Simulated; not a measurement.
For MgTe (model structure, started from the h-BN type, P6₃/mmc, No. 194, 4 atoms in the cell), PBE (plane waves, PAW) gives:

```
Item                  Result
-------------------  -------
lattice parameter a  4.901 Å
lattice parameter c  6.227 Å
```

Q: What does PBE-D3(BJ) (PAW) give for the same quantities?

A: 
- lattice constant a: 4.831 Å (falls by 1.4 %)
- lattice parameter c: 6.125 Å (falls by 1.6 %)

Changes are worked out from the printed values.

Unless a cell is named, each level is at its own relaxed cell (PBE 32.38, PBE-D3(BJ) 30.95 Å³/atom).

The program's density-functional and Hartree–Fock values are scalar-relativistic unless marked +SOC, with PAW data made under PBE.

A model structure was made by putting elements into a prototype or built by hand; it is no filed structure, need not be a known phase, and can be a saddle point held by its symmetry.
